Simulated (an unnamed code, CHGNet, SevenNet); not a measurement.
**How the c axis length of MgCl2 (R-3m, No. 166) moves with the method**

No measured value is used here.

```json
[
 {"level (code)": "CHGNet 0.3.0 (CHGNet)", "value (Å)": "19.068"},
 {"level (code)": "CHGNet-r²SCAN (CHGNet)", "value (Å)": "18.335"},
 {"level (code)": "SevenNet-0 (SevenNet)", "value (Å)": "21.970"},
 {"level (code)": "LDA (unnamed code)", "value (Å)": "17.097"},
 {"level (code)": "PBE (unnamed code)", "value (Å)": "20.328"},
 {"level (code)": "PBEsol (unnamed code)", "value (Å)": "18.976"},
 {"level (code)": "PBE-D3(BJ) (unnamed code)", "value (Å)": "17.617"},
 {"level (code)": "PBE-D4 (unnamed code)", "value (Å)": "17.770"},
 {"level (code)": "r²SCAN (unnamed code)", "value (Å)": "18.233"},
 {"level (code)": "r²SCAN-D4 (unnamed code)", "value (Å)": "17.694"},
 {"level (code)": "r²SCAN+rVV10 (unnamed code)", "value (Å)": "17.521"},
 {"level (code)": "HSE06 (unnamed code)", "value (Å)": "20.095"}
]
```

CHGNet 0.3.0, CHGNet-r²SCAN, SevenNet-0, LDA, PBE, PBEsol, PBE-D3(BJ), PBE-D4, r²SCAN, r²SCAN-D4, r²SCAN+rVV10, HSE06: the relaxation could not lower the start's symmetry, so the cell can be a saddle point above a distorted one. SevenNet-0: the cell moved over 20 % in volume from its start. K meshes differ between the levels. The unnamed code's density-functional and Hartree–Fock values are scalar-relativistic unless marked +SOC, with PAW data made under PBE.

Machine-learned potentials (CHGNet 0.3.0, CHGNet-r²SCAN, SevenNet-0) are trained on DFT data, which may include these solids.

The unnamed code is a quantum-chemistry and plane-wave program.
